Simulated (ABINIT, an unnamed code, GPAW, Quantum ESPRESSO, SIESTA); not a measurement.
Code comparison for YPt₂ (Fd-3m, 6 atoms in the cell)

Self-consistent single point.

```
CELL_PARAMETERS angstrom
      0.00000     3.82539     3.82539
      3.82539     0.00000     3.82539
      3.82539     3.82539     0.00000
ATOMIC_POSITIONS crystal
  Y  0.50000 0.50000 0.50000
  Y  0.75000 0.75000 0.75000
  Pt 0.62500 0.12500 0.12500
  Pt 0.12500 0.12500 0.62500
  Pt 0.12500 0.62500 0.12500
  Pt 0.12500 0.12500 0.12500
```

Shared settings, as the unnamed code writes them: kpoints.mp_grid.grid = 6 6 6; scf.occupations.method = gaussian; scf.occupations.width = 0.0073 Ry. Potentials and cutoffs stand in the table.

| code | model | pressure (GPa) | cutoff |
|---|---|---|---|
| GPAW | LDA (Perdew-Wang 92), GPAW PAW datasets LDA (gpaw-data 1.0.1) | -8.26 | 550 eV |
| unnamed code | LDA (PW92), PAW files made with PBE | -7.78 | 30.9 Ry |
| Quantum ESPRESSO | LDA (PZ), GBRV 1.5 ultrasoft (LDA) pseudopotentials | -8.51 | 40 Ry |
| SIESTA | LDA PW92, numerical atomic orbitals TZP, PseudoDojo LDA standard norm-conserving potentials (rewritten from UPF to PSML) | -9.98 | grid 300 Ry |
| ABINIT | LDA (PW92), norm-conserving pseudopotentials (PseudoDojo nc-sr-04 LDA standard) | -7.97 | 1143 eV |

On the unnamed code's run: spin-orbit coupling is off. Spin polarisation is off.

The spread over the programs that give each value: pressure within 2.20 GPa.

SIESTA uses small atom-centred bases, whose incompleteness enters pressures, forces and empty levels differently from a plane-wave cutoff. The unnamed code's pressure is given at a fixed set of plane waves, as the other plane-wave codes print theirs; with its correction for the finite basis it is -7.75 GPa. The same LDA comes in different parametrisations, which differ slightly. In the pressure, SIESTA (by 1.87) lies more than 1 GPa from the median of the plane-wave programs.

The starting cell comes from a database of computed structures (which also holds hypothetical and non-ambient phases and stackings), without a prior relaxation at this level.

Left out of this page: Elk and FLEUR (not drawn, or without a comparable value).

Keys are those of the unnamed code.
